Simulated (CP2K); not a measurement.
**Several settings converged on TePb2Se (R3m, 4 atoms in the cell)**

```yaml
crystal:
  lattice:
    - [7.74151, 0.00000, 0.00000]
    - [6.45001, 4.28116, 0.00000]
    - [6.45001, 1.94578, 3.81344]
  atoms:
    - { symbol: Te, position: [0.50228, 0.50228, 0.50228] }
    - { symbol: Pb, position: [0.74470, 0.74470, 0.74470] }
    - { symbol: Pb, position: [0.25530, 0.25530, 0.25530] }
    - { symbol: Se, position: [0.00000, 0.00000, 0.00000] }
```

Base method: LDA (Pade form), GPW, TZVP-MOLOPT-SR-GTH basis, GTH-PADE potentials (GTH_POTENTIALS) in CP2K.

Base settings: CUTOFF = 400 Ry; REL_CUTOFF = 40 Ry; KPOINTS/SCHEME = MONKHORST-PACK 3 3 3; XC_FUNCTIONAL = PADE; Te/BASIS_SET = TZVP-MOLOPT-SR-GTH-q6; Te/POTENTIAL = GTH-PADE-q6; Pb/BASIS_SET = TZVP-MOLOPT-SR-GTH-q4; Pb/POTENTIAL = GTH-PADE-q4; Se/BASIS_SET = TZVP-MOLOPT-SR-GTH-q6; Se/POTENTIAL = GTH-PADE-q6.

**The k-point mesh**

Moved along: GAMMA_CENTERED.

The second cell is the first with its lattice scaled by 0.98.

Only quantities that move along the ladder and can be compared are tabulated.

| KPOINTS/SCHEME | free energy less the last step's (meV/atom) | energy of the compressed cell less the first (meV/atom) | pressure (GPa) | largest difference of a force vector from the last step's (eV/Å) | gap on the mesh (eV) |
|---|---|---|---|---|---|
| MONKHORST-PACK 2 2 2 | 246.49 | 15.98 | -0.22 | 0.207 | 0.415 |
| MONKHORST-PACK 3 3 3 | 2.75 | -19.65 | -2.97 | 0.079 | 0.581 |
| MONKHORST-PACK 4 4 4 | 0.57 | -18.49 | -2.89 | 0.069 | 0.500 |
| MONKHORST-PACK 5 5 5 | -0.98 | -18.99 | -2.92 | 0.019 | 0.573 |
| MONKHORST-PACK 6 6 6 | -0.70 | -18.79 | -2.90 | 0.007 | 0.503 |
| MONKHORST-PACK 7 7 7 | -0.52 | -18.88 | -2.91 | 0.005 | 0.571 |
| MONKHORST-PACK 8 8 8 | -0.25 | -18.75 | -2.90 | 0.003 | 0.503 |
| MONKHORST-PACK 10 10 10 | -0.05 | -18.70 | -2.89 | 0.000 | 0.502 |
| MONKHORST-PACK 12 12 12 | 0.00 | -18.68 | -2.89 | 0.000 | 0.502 |

Coarsest KPOINTS/SCHEME that holds the pressure within 0.1 GPa of the last step, with all finer ones: MONKHORST-PACK 3 3 3; the step before is off by 2.7 GPa.

Coarsest KPOINTS/SCHEME that holds the forces within 0.01 eV/Å of the last step, with all finer ones: MONKHORST-PACK 6 6 6; the step before is off by 0.019 eV/Å.

The energy difference between the two cells stays within 1 meV/atom of the last step's from MONKHORST-PACK 3 3 3 on, the total only from MONKHORST-PACK 4 4 4 on: much of the error is common to both cells and cancels.

The gap on the mesh jumps up and down from mesh to mesh; it is no smooth measure of convergence.

**Shifted k-point meshes**

Shifted meshes do not hold Γ, so a gap read on them misses any band edge there.

Only quantities that move along the ladder and can be compared are tabulated.

| KPOINTS/SCHEME | free energy less the last step's (meV/atom) | pressure (GPa) | largest difference of a force vector from the last step's (eV/Å) | gap on the mesh (eV) |
|---|---|---|---|---|
| MONKHORST-PACK 2 2 2 | 103.73 | -2.22 | 0.165 | 1.580 |
| MONKHORST-PACK 4 4 4 | -0.36 | -2.93 | 0.067 | 0.922 |
| MONKHORST-PACK 6 6 6 | -0.77 | -2.91 | 0.007 | 0.744 |
| MONKHORST-PACK 8 8 8 | -0.24 | -2.90 | 0.003 | 0.647 |
| MONKHORST-PACK 10 10 10 | -0.03 | -2.89 | 0.000 | 0.598 |
| MACDONALD 11 11 11 0.04545454545 0.04545454545 0.04545454545 | 0.00 | -2.89 | 0.000 | 0.626 |

Coarsest KPOINTS/SCHEME that holds the free energy within 0.5 meV/atom of the last step, with all finer ones: MONKHORST-PACK 8 8 8; the step before is off by 0.77 meV/atom.

Coarsest KPOINTS/SCHEME that holds the pressure within 0.05 GPa of the last step, with all finer ones: MONKHORST-PACK 4 4 4; the step before is off by 0.68 GPa.

Coarsest KPOINTS/SCHEME that holds the forces within 0.02 eV/Å of the last step, with all finer ones: MONKHORST-PACK 6 6 6; the step before is off by 0.067 eV/Å.

The gap on the mesh falls steadily from 1.580 to 0.598 eV up to MONKHORST-PACK 10 10 10 and is 0.626 eV on the last mesh. It stays above the 0.502 eV of the densest Γ-centred mesh, so it is far from converged where energy, pressure and forces have settled.

On the base run: the starting cell comes from a database of computed structures (which also holds hypothetical and non-ambient phases and stackings), without a prior relaxation at this level. Its lattice was rescaled by up to half a per cent. The Te atom was moved a little off its site on purpose, which removes the inversion centre: the cell is R3m only through this shift, and R-3m without it. Spin-orbit coupling is off. Values carry the incompleteness of an atom-centred basis. Another mesh or the band path of this cell gives a smaller gap, so this value is not converged in the mesh.
